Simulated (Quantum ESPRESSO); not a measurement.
**Convergence study of the SCF threshold for CdI₂ (P3m1, 3 atoms in the cell)**

```xyz
3
Lattice="2.1306 -3.6903 0.0000 2.1306 3.6903 0.0000 0.0000 0.0000 6.8943" Properties=species:S:1:pos:R:3 pbc="T T T"
Cd     0.0000     0.0000     0.0500
I      2.1306     1.2301     1.7167
I      2.1306    -1.2301     5.1776
```

Computed with PBE, GBRV 1.5 ultrasoft (PBE) pseudopotentials (plane waves; Quantum ESPRESSO 7.5).

Base settings: ecutwfc = 40 Ry; ecutrho = 200 Ry; occupations = smearing; smearing = fd; degauss = 0.000734986 Ry; potentials = {Cd: cd_pbe_v1.uspp.F.UPF, I: i_pbe_v1.uspp.F.UPF}; K_POINTS = automatic 3 3 2 0 0 0; conv_thr = 1e-10 Ry.

The mesh stays at the base's, so the ladder's end is converged at best in this setting alone.

Only quantities that move along the ladder and can be compared are tabulated; the gap is left out on so coarse a mesh.

The count of work is k-points × plane waves × bands × iterations; it is no time. 

The starting cell has typed, rounded lattice constants, without a prior relaxation at this level. Its lattice was rescaled by up to half a per cent. One atom was moved a little off its site on purpose.

| conv_thr | largest difference of a force vector from the last step's (eV/Å) | count of work / last |
|---|---|---|
| 0.0073 Ry | 0.088 | 0.25 |
| 0.00073 Ry | 0.088 | 0.25 |
| 7.3e-05 Ry | 0.005 | 0.42 |
| 7.3e-06 Ry | 0.005 | 0.42 |
| 7.3e-07 Ry | 0.015 | 0.50 |
| 7.3e-08 Ry | 0.001 | 0.67 |
| 7.3e-09 Ry | 0.001 | 0.67 |
| 7.3e-10 Ry | 0.000 | 0.75 |
| 1e-10 Ry | 0.000 | 0.83 |
| 7.3e-12 Ry | 0.000 | 0.83 |
| 7.3e-14 Ry | 0.000 | 1.0 |

Coarsest conv_thr that holds the forces within 0.01 eV/Å of the last step, with all finer ones: 7.3e-08 Ry; the step before is off by 0.015 eV/Å.
